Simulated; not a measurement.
# PbZrO3: biaxial strain −0.42 %, plane normal [001], relaxed out of plane

Take PbZrO₃ in the cubic perovskite structure (space group Pm-3m, No. 221; a = 4.1412 Å; a cell from a computed database, its experimental status unchecked) as the base. Axes: x, y, z lie along the cube axes.

Now apply this change: compressive biaxial strain of 0.42 % in the plane normal to [001], as in epitaxy on a mismatched substrate; the out-of-plane cell vector and the atoms relax.

The values are results of DFT with PBEsol, PAW potentials and a 420 eV plane-wave cutoff, no SOC, earlier PAW set, not measurements. Γ-centred 8×8×8 mesh, Fermi–Dirac width 0.05 eV.

| quantity | base | changed | shift |
|---|---|---|---|
| volume per atom | 14.20 Å³ | 14.12 Å³ | -0.086 Å³ |
| space group | Pm-3m (No. 221) | P4/mmm (No. 123) | – |
| shortest interatomic distance | 2.071 Å | 2.062 Å | -0.009 Å |
| energy relative to the base (free energy F) | 0 meV/atom | +0.6 meV/atom | +0.6 meV/atom |
| band gap | 2.34 eV | 2.33 eV | -0.01 eV |
| gap character | – | indirect, M → X | – |
| smallest direct gap | 2.36 eV | 2.34 eV | -0.02 eV |
| electron mass | 0.19 mₑ along k, 0.33 mₑ across (at X) | 0.18 mₑ along k, 0.33 mₑ across (at X) | – |
| valley order (the lowest conduction-band minima on the path, energy above the VBM, named in the base's zone) | X along ⟨100⟩ 2.34 eV; a point along ⟨111⟩, about 0.7 Å⁻¹ from Γ 3.10 eV; Γ 3.70 eV; a point along ⟨110⟩, about 0.6 Å⁻¹ from Γ 3.77 eV | X along [010] 2.33 eV; X along [001] 2.37 eV; Γ 3.70 eV; a point along [110], about 0.6 Å⁻¹ from Γ 3.78 eV | – |
| out-of-plane strain | – | +0.24 % | – |
| mean in-plane stress (compression positive) | – | +1.6 GPa | – |

Final structure (turned so that z lies along the plane normal):

```xyz
5
Lattice="4.1238 0.0000 0.0000 0.0000 4.1238 0.0000 0.0000 0.0000 4.1510" Properties=species:S:1:pos:R:3 pbc="T T T"
Zr     0.0000     0.0000     0.0000
Pb     2.0619     2.0619     2.0755
O      2.0619     0.0000     0.0000
O      0.0000     2.0619     0.0000
O      0.0000     0.0000     2.0755
```

With Pb present, leaving out spin-orbit coupling can change the band edges. Masses are band curvatures over ±0.01 Å⁻¹ around the edge. Along k means along the line from Γ to the band edge. Whether these cells are dynamically stable was not tested. Many cubic perovskites are stable only at high temperature; tilts and polar distortions were not tested. k-point labels follow each cell's own Brillouin zone. The strained cell's band path does not run from Γ along ⟨111⟩, so the valley there is missing from its list because it was not sampled, not because strain removes it.
